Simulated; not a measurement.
Start of a relaxation of zinc blende AlP, (110) cell, strained to Si +3.0% (held in plane at the lattice of Si strained by +3 %):

```yaml
crystal:
  lattice:
    - [3.98511, 0.00000, 0.00000]
    - [0.00000, 5.63137, 0.00000]
    - [0.00000, 0.00000, 3.83589]
  atoms:
    - { symbol: Al, position: [0.00000, 0.00000, 0.00000] }
    - { symbol: P, position: [0.50000, 0.25000, 0.00000] }
    - { symbol: Al, position: [0.50000, 0.50000, 0.50000] }
    - { symbol: P, position: [0.00000, 0.75000, 0.50000] }
```

Computed with PBE (plane waves to 420 eV, PAW). No spin–orbit coupling. Its k-point mesh 8×6×8, Fermi–Dirac width 0.01 eV.

Held fixed: cell quantities a, b, angles; free forces relaxed under 0.01 eV/Å.

Q: What does it relax into, and how much energy is released?

A: The energy falls by 0.007 eV, and the end has space group Imm2, which the start had and the run cannot lower.

```yaml
crystal:
  lattice:
    - [3.98511, 0.00000, 0.00000]
    - [0.00000, 5.63137, 0.00000]
    - [0.00000, 0.00000, 3.84610]
  atoms:
    - { symbol: Al, position: [0.00000, 0.00223, 0.00000] }
    - { symbol: P, position: [0.50000, 0.24777, 0.00000] }
    - { symbol: Al, position: [0.50000, 0.50223, 0.50000] }
    - { symbol: P, position: [0.00000, 0.74777, 0.50000] }
```
